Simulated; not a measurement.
## A computed series for Ga2O3: response to strain

Start from Ga₂O₃ (space group C2/m, No. 12).

```
CELL_PARAMETERS angstrom
      6.22799    -1.54164     0.00000
      6.22799     1.54164     0.00000
     -1.39171     0.00000     5.71014
ATOMIC_POSITIONS crystal
  Ga 0.08990 0.08990 0.79472
  Ga 0.91010 0.91010 0.20528
  Ga 0.65849 0.65849 0.31418
  Ga 0.34151 0.34151 0.68582
  O  0.16348 0.16348 0.10915
  O  0.83652 0.83652 0.89085
  O  0.17370 0.17370 0.56434
  O  0.82630 0.82630 0.43566
  O  0.49601 0.49601 0.25670
  O  0.50399 0.50399 0.74330
```

Cartesian axes are those of the cell as printed.

Strains are applied to the cell and any free atomic positions relax.

Levels (PAW, earlier PAW set): PBE (420 eV, spin-orbit coupling left out); PBEsol (420 eV, spin-orbit coupling left out).

The base cell above is that of PBE; each level relaxes its own structures.

| case | shift of the gap caused by the change, PBE | shift of the gap caused by the change, PBEsol |
|---|---|---|
| isotropic strain +4.69 % | -0.98 eV | -1.00 eV |
| uniaxial strain ε_xx = +1.29 % | -0.10 eV | -0.10 eV |
| tensor shear ε_xy = −0.99 % | -0.01 eV | -0.01 eV |
| tensor shear ε_xy = −0.87 % | 0.00 eV | 0.00 eV |
| strain tensor (xx, yy, zz, yz, xz, xy) = (−1.95, +0.62, +0.48, +1.04, −0.22, −0.02) % | +0.07 eV | +0.07 eV |

The two levels differ by at most about 0.02 eV. They put the cases in the same order.

Whether these cells are dynamically stable was not tested.
